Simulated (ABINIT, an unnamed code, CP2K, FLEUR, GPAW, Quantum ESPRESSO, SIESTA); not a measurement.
# Code comparison for AgGaS2 (I-42d, 8 atoms in the cell)

Self-consistent single point.

```
CELL_PARAMETERS angstrom
     -2.94365     2.94365     5.26382
      2.94365    -2.94365     5.26382
      2.94365     2.94365    -5.26382
ATOMIC_POSITIONS crystal
  Ga 0.50000 0.50000 0.00000
  Ga 0.25000 0.75000 0.50000
  Ag 0.00000 0.00000 0.00000
  Ag 0.75000 0.25000 0.50000
  S  0.87500 0.83500 0.46000
  S  0.16500 0.62500 0.04000
  S  0.37500 0.41500 0.54000
  S  0.58500 0.12500 0.96000
```

All programs got the same cell, k-point mesh and kind of occupations (in the unnamed code's words: kpoints.mp_grid.grid = 4 4 4; scf.occupations.method = fermi_dirac; scf.occupations.width = 0.02 eV); potentials, basis and cutoffs are each program's usual ones.

| code | model | pressure (GPa) | largest force (eV/Å) | gap on the mesh (eV) | k-points | cutoff |
|---|---|---|---|---|---|---|
| CP2K | PBE, GPW, DZVP-MOLOPT-SR-GTH basis, GTH-PBE potentials (GTH_POTENTIALS) | -1.23 | 0.052 | 0.852 | 36 | grid 600 Ry |
| FLEUR | PBE, all-electron FLAPW (FLEUR), scalar-relativistic valence | – | 0.116 | 0.882 | 13 | Kmax 4 1/bohr |
| GPAW | PBE, GPAW PAW datasets PBE (gpaw-data 1.0.1) | -0.94 | 0.213 | 0.887 | 13 | 600 eV |
| SIESTA | GGA PBE, numerical atomic orbitals DZP, PseudoDojo PBE standard norm-conserving potentials (rewritten from UPF to PSML) | -0.75 | 0.251 | 1.002 | 44 | grid 300 Ry |
| ABINIT | PBE, norm-conserving pseudopotentials (PseudoDojo nc-sr-05 PBE standard) | -1.63 | 0.080 | 0.884 | 13 | 82 Ry |
| unnamed code | PBE, default PAW files | -1.68 | 0.074 | 0.884 | 13 | default |
| Quantum ESPRESSO | PBE, PseudoDojo standard norm-conserving (PBE) pseudopotentials | -1.60 | 0.080 | 0.884 | 13 | 85 Ry |

A dash marks a value that a program does not give, or that is left out as unsure.

Gaps are read on the mesh.

The spread over the programs that give each value: pressure within 0.93 GPa; largest force within 0.199 eV/Å; gap on the mesh within 0.150 eV.

The starting cell has typed, rounded lattice constants, without a prior relaxation at this level. Its lattice was rescaled by a random factor within 2.5 % of one.

Question: Why do the programs differ, and what cannot be compared?

Answer: Differences of this kind can come from the potentials, where these differ, and from what each basis and cutoff leave unconverged. The valence holds different numbers of electrons (CP2K 72, FLEUR 84, GPAW 64, SIESTA 88, ABINIT 88, the unnamed code 88, Quantum ESPRESSO 88). The zero of total energies and Fermi levels follows the potentials and each program's conventions, so they are not compared here. CP2K and SIESTA use small atom-centred bases, whose incompleteness enters pressures, forces and empty levels differently from a plane-wave cutoff. FLEUR treats all electrons, but the usual bases taken here (sphere radii, linearisation, local orbitals, empty states) were not tested for convergence, so the values are no reference for the others. The unnamed code's pressure is given at a fixed set of plane waves, as the other plane-wave codes print theirs; with its correction for the finite basis it is -1.65 GPa. The programs reduce the same mesh by symmetry to different extents, which changes the work and not the result.

Keys are those of the unnamed code.
